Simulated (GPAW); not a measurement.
Worked example: zone-centre phonon calculation of InN (Cm, 2 atoms in the cell) in GPAW.

Level of theory: PBE, GPAW PAW datasets PBE (gpaw-data 1.0.1) (plane waves; GPAW 25.7.0).

```
CELL_PARAMETERS angstrom
      0.00000     2.50270     2.50270
      2.50270     0.00000     2.50270
      2.50270     2.50270     0.00000
ATOMIC_POSITIONS crystal
  In 0.99831 0.00397 0.00406
  N  0.25169 0.24603 0.24594
```

Reference input (self-consistent single point, DFT PBE, plane waves, GPAW PAW datasets PBE (gpaw-data 1.0.1)): mode = pw; ecut = 900 eV; xc = PBE; kpts = 6 6 6; mesh shift (steps) = 0 0 0; occupations.name = fermi-dirac; occupations.width = 0.1 eV; nbands = -10; symmetry.symmorphic = false; symmetry.tolerance = 0.0005; maxiter = 150. This run's input differs from it in these lines:

```diff
@@ -2,2 +2,3 @@
 from ase.units import GPa
+from ase.vibrations import Vibrations
 from gpaw import GPAW, PW, FermiDirac
@@ -12,3 +13,3 @@
 
-calc = GPAW(mode=PW(900),
+calc = GPAW(mode=PW(630),
             xc='PBE',
@@ -17,3 +18,4 @@
             nbands=-10,
-            symmetry={'symmorphic': False, 'tolerance': 0.0005},
+            convergence={'density': 1e-05},
+            symmetry={'point_group': False},
             maxiter=150,
@@ -31 +33,6 @@
 
+vib = Vibrations(atoms, delta=0.02)
+vib.run()
+vib.summary()
+frequencies = vib.get_frequencies()
+
```

The program printed (abridged):

```
     iter     time        total  log10-change:
                         energy   eigst   dens
iter:   1 --:--:--   -12.885356
iter:   2 --:--:--   -12.279146   -1.85  -0.88
iter:   3 --:--:--   -10.914460   -1.24  -0.94
iter:   4 --:--:--   -10.886207   -2.84  -1.36
iter:   5 --:--:--   -10.873949   -2.75  -1.52
iter:   6 --:--:--   -10.873616   -4.24  -2.49
iter:   7 --:--:--   -10.873298c  -4.95  -2.50
iter:   8 --:--:--   -10.872836c  -4.02  -2.53
iter:   9 --:--:--   -10.872672c  -5.87  -3.28
iter:  10 --:--:--   -10.872622c  -5.92  -3.45
iter:  11 --:--:--   -10.872604c  -6.13  -3.72
iter:  12 --:--:--   -10.872604c  -7.89c -4.33
iter:  13 --:--:--   -10.872604c  -8.17c -4.37
iter:  14 --:--:--   -10.872604c  -8.77c -4.56
iter:  15 --:--:--   -10.872604c  -8.44c -4.70
iter:  16 --:--:--   -10.872604c  -9.84c -4.81
iter:  17 --:--:--   -10.872604c  -8.74c -4.89
iter:  18 --:--:--   -10.872604c -10.06c -5.86c
Converged after 18 iterations.

Dipole moment: (-1.352704, -1.022337, -1.016718) |e|*Ang

Energy contributions relative to reference atoms: (reference = -161457.141164)

Kinetic:        +26.961066
Potential:      -24.302901
External:        +0.000000
XC:             -13.592232
Entropy (-ST):   -0.003436
Local:           +0.063181
SIC:             +0.000000
--------------------------
Free energy:    -10.874322
Extrapolated:   -10.872604

Showing only first 2 kpts
 Kpt  Band  Eigenvalues  Occupancy
  0     7      6.35791    1.74251
  0     8      6.40496    1.61742
  0     9      6.42404    1.55489
  0    10     15.70602    0.00000

  1     7      6.12722    1.97100
  1     8      6.20361    1.93877
  1     9      7.83709    0.00001
  1    10     14.34681    0.00000

Fermi level: 6.54912

No gap
   [... lines left out ...]
Atomic positions and initial magnetic moments
Free energy:    -10.880063
Fermi level: 6.54694
No gap
Atomic positions and initial magnetic moments
Free energy:    -10.864869
Fermi level: 6.55270
No gap
Atomic positions and initial magnetic moments
Free energy:    -10.875038
   [... lines left out ...]

Fermi level: 6.54883

No gap
No difference between direct/indirect transitions

Forces in eV/Ang:
  0 In   -0.37052   -0.09792    0.06054
  1 N     0.37033    0.09807   -0.06202

---------------------
  #    meV     cm^-1
---------------------
  0    0.9i      7.1i
  1    0.8i      6.8i
  2    0.4i      3.5i
  3   51.1     411.9
  4   54.9     442.9
  5   61.4     494.9
---------------------
Zero-point energy: 0.084 eV
```

The first self-consistent calculation, at the undisplaced starting positions, converged in 18 iterations; each finite displacement then needed its own. PBE closes the gap of InN, which is really a semiconductor. GPAW prints stress with tension positive. 

Summary of the result:
- Largest force at the starting positions (vector length) = 0.421 eV/Å
- Zone-centre frequencies (cm⁻¹; negative means imaginary) = -7, -7, -3, 412, 443, 495

At such cutoffs GPAW's stress carries a finite-basis (Pulay) error, which enters relaxed cells too; its log prints stress with tension positive.

The starting cell comes from a database of computed structures (which also holds hypothetical and non-ambient phases and stackings), without a prior relaxation at this level. Its atoms were displaced at random from the sites of space group no. 216 (zinc blende) and not relaxed before the phonon step. The frequencies therefore belong to a point with sizeable forces, not to equilibrium InN: in the ideal structure the three optical modes would be degenerate here, as no LO–TO term is included.

Cost on one core of a shared machine: roughly 10 min.
